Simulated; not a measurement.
# Energy of the free GeSe(100) layer (cell A) over GeSe (Pnma): levels of theory

We look at the energy of the free GeSe(100) layer (cell A) over GeSe (Pnma). Reaction: 2 GeSe (Pnma) → cell A. A negative value means that the right-hand side lies lower. The value is per atom of the right-hand side.

A: a layer of GeSe (Pnma), 4 atoms, rectangular cell of 3.88 × 4.43 Å (17.2 Å²), symmetry Pmn2₁, 2.5 Å thick under 16 Å of vacuum, in-plane vectors held at the crystal's; planes from bottom to top: GeSe × 2; all atoms within 0.5 Å of the crystal's sites, so no reconstruction; spin state with PBE: run without spin.

Method: PAW, neutral cells at 0 K with nuclei at rest, on structures from PBE+D3(BJ). The program runs with its default PAW set. Other levels take these structures. The lattices are those relaxed with PBE+D3(BJ), so at other levels the solids can be strained, which adds to the spread.

| Functional | value (meV/atom) |
|---|---|
| LDA | ___ |
| PBEsol | 78 |
| RPBE | -30 |

Task: Fill in the missing entries.

Result: 
- LDA, value (meV/atom): 115

The levels span 145 meV/atom, from RPBE (-30) to LDA (115). They disagree on the sign.
